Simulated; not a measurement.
For SnF4 (I4/mmm, No. 139), PBE-D4 (PAW) gives:

```
Item                             Result
------------------------------  -------
equilibrium lattice constant a  4.136 Å
lattice parameter c             8.112 Å
```

What does r²SCAN (PAW) give for the same quantities?


- lattice constant a: 4.077 Å (shrinks by 1.4 %)
- lattice parameter c: 7.867 Å (drops by 3.0 %)

Changes are worked out from the printed values.

Unless a cell is named, each level is at its own relaxed cell (PBE-D4 13.88, r²SCAN 13.08 Å³/atom).

The program's density-functional and Hartree–Fock values are scalar-relativistic unless marked +SOC, with PAW data made under PBE.

The program is a quantum-chemistry and plane-wave code.
